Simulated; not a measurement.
## Step by step: formation energy of SiB6 (R-3m) from the elements

This concerns the formation energy of SiB6 (R-3m) from the elements. Reaction: 6 B (R-3m) + Si (diamond) → SiB6 (R-3m). A negative value means that the right-hand side lies lower. The value is per atom of the solid.

SiB6 (R-3m), 14 atoms in the cell; this is a structure built by hand that this text hasn't matched to a measured one. Conventional cell: a = b = 6.1025 Å, c = 12.1094 Å, α = β = 90.00°, γ = 120.00°.

The program with PAW potentials; structures come from PBE relaxations, nuclei static, no net charge. The program runs with its PAW set soft_1. Other levels take these structures. The lattices are those relaxed with PBE, so at other levels the solids can be strained, which adds to the spread. A dispersion term (D3(BJ), or D4 for r2SCAN) was computed beside these levels and is taken off wherever the name lacks it. Space groups of crystals are read within 0.01 Å.

Total energies of the cells in eV, at zero smearing width. They compare only within one column; the weights balance every element.

```csv
cell,atoms,weight,PBE,RPBE
SiB6 (R-3m),14,+1,-3141.84630,-3161.19050
B (R-3m),12,−1,-1870.99274,-1884.07737
Si (diamond),2,−1,-1271.62301,-1277.80685
```

PBE: (-3141.84630) − (-1870.99274) − (-1271.62301) = 0.769 eV; dividing by 14 atoms gives 0.05 eV/atom.

RPBE: (-3161.19050) − (-1884.07737) − (-1277.80685) = 0.694 eV; dividing by 14 atoms gives 0.05 eV/atom.

What follows from the PBE value: A formula unit of SiB6 has 7 atoms, so it forms with 0.0550 × 7 = 0.385 eV, or 37.1 kJ/mol at 96.485 kJ/mol per eV.
